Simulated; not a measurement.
System: B20 (FeSi-type) FeGe. Method: r²SCAN (PAW).

Numerical settings: plane-wave cutoff 560 eV, 12×12×12 k mesh, Fermi–Dirac smearing 0.05 eV, spin-polarised with parallel moments, scalar-relativistic PAW data made under PBE.

Response to compression and expansion:

Shape and atoms are relaxed at each volume.

```
V (Å³/atom)  P (GPa)  moment (μB per cell of 8 atoms)
-----------  -------  -------------------------------
12.617          3.59                             7.11
12.880          2.55                             7.81
13.142          0.00                             8.00
13.405         -2.23                             8.17
13.668         -4.03                             8.40
```

Note: the collinear magnetic order is the start's and need not be the measured one.
